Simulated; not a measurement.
Start of a relaxation of MoTe2 on TiSe2 (TiSe2 octahedral (1T); MoTe2 trigonal-prismatic (1H); facing Te atop Se, which symmetry holds and which is mostly a maximum against sliding; layers strained to one cell):

```xyz
6
Lattice="3.4830 0.0000 0.0000 -1.7415 3.0163 0.0000 0.0000 0.0000 27.8200" Properties=species:S:1:pos:R:3 pbc="T T T"
Se     1.7415     1.0054     9.0000
Ti     0.0000     0.0000    10.5500
Se     0.0000     2.0109    12.1000
Te     0.0000     2.0109    15.2000
Mo     1.7415     1.0054    17.0100
Te     0.0000     2.0109    18.8200
```

These are PBE+D3(BJ) (plane waves to 420 eV, PAW) values and carry that method's errors. Scalar-relativistic, without spin–orbit coupling; the runs are not spin-polarised. Its k-point mesh 15×15×1, Fermi–Dirac width 0.05 eV. A dipole correction is on.

Held fixed: the whole cell; free forces relaxed under 0.012 eV/Å.

**Question.** What does it relax into, and how much energy is released?

**Answer.** The energy falls by 0.160 eV, and the end has space group P3m1, which the start had and the run cannot lower; the largest move of an atom within the cell is 0.314 Å (Te6).

```xyz
6
Lattice="3.4830 0.0000 0.0000 -1.7415 3.0163 0.0000 0.0000 0.0000 27.8200" Properties=species:S:1:pos:R:3 pbc="T T T"
Se     1.7415     1.0054     8.6859
Ti     0.0000     0.0000    10.2546
Se     0.0000     2.0109    11.8102
Te     0.0000     2.0109    15.4851
Mo     1.7415     1.0054    17.3098
Te     0.0000     2.0109    19.1344
```
